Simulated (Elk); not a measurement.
Band structure of a sheet of TaS2 (3 atoms in the cell).

```yaml
crystal:
  lattice:
    - [3.59287, 0.00000, 0.00000]
    - [-1.79644, 3.11152, 0.00000]
    - [0.00000, 0.00000, 16.92031]
  atoms:
    - { symbol: Ta, position: [0.00000, 0.00000, 0.50000] }
    - { symbol: S, position: [0.33333, 0.66667, 0.58630] }
    - { symbol: S, position: [0.66667, 0.33333, 0.41370] }
```

Level of theory: Elk with PBE, all-electron FP-LAPW, Elk's shipped species files, default APW+lo basis.

Settings: xctype = 20; rgkmax = 7; stype = 3; swidth = 0.00183747 Ha; ngridk = 6 6 1; rmtscf = 0.9.

The starting cell was generated: these elements placed on a structure prototype, without a prior relaxation; it need not be a known phase or ordering of this composition. Its lattice was rescaled in the plane by a random factor within 2.5 % of one. Spin-orbit coupling is off. Spin polarisation is off. Values depend on the basis (sphere radii, cutoffs, local orbitals), which need not be converged.

Levels in eV from the Fermi level, bands 17 to 24:
| point | 17 | 18 | 19 | 20 | 21 | 22 | 23 | 24 |
|---|---|---|---|---|---|---|---|---|
| Γ | -2.29 | -1.31 | -1.31 | -0.21 | -0.21 | 0.63 | 3.66 | 3.66 |
| M | -3.90 | -2.73 | -2.44 | -0.76 | 1.49 | 1.73 | 4.04 | 4.57 |
| K | -3.42 | -3.42 | -3.26 | 0.57 | 1.36 | 1.36 | 3.75 | 3.75 |

Bands cross the Fermi level along this path, so the cell is metallic at this level.
